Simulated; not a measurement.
Band offset of AlN/ZnO (11-20) on AlN by the potential line-up, from a (11-20) superlattice of 7 layers of AlN and 7 of ZnO (both in the wurtzite type), in-plane lattice that of AlN; the cell holds Al14N14Zn14O14. Offsets are the edge of ZnO less that of AlN.

Methods: PBE (plane waves to 420 eV, PAW); r2SCAN (plane waves to 500 eV, PAW); HSE06 (plane waves to 420 eV, PAW). Geometries and values that name no level are of the first. Spin–orbit coupling is left out; PBE gaps are too small against experiment. Its k-point mesh 5×5×1, Fermi–Dirac width 0.01 eV. HSE06 ran on meshes of its own (4×4×6); its edges and gaps are taken over the mesh and over extra points off it, mostly where PBE has its edges.

| quantity (eV) | AlN | ZnO |
|---|---|---|
| valence edge over the bulk's mean potential (HSE06) | 2.729 | 2.297 |
| conduction edge over the same (HSE06) | 8.110 | 4.771 |

In the superlattice the mean electrostatic potential energy in ZnO lies -0.141 eV against that in AlN (PBE).

Q: Work out the offsets and the type of alignment.

A: Valence: 2.297 − (2.729) + (-0.141) = -0.57 eV. Conduction: 4.771 − (8.110) + (-0.141) = -3.48 eV. The junction is type II (staggered).
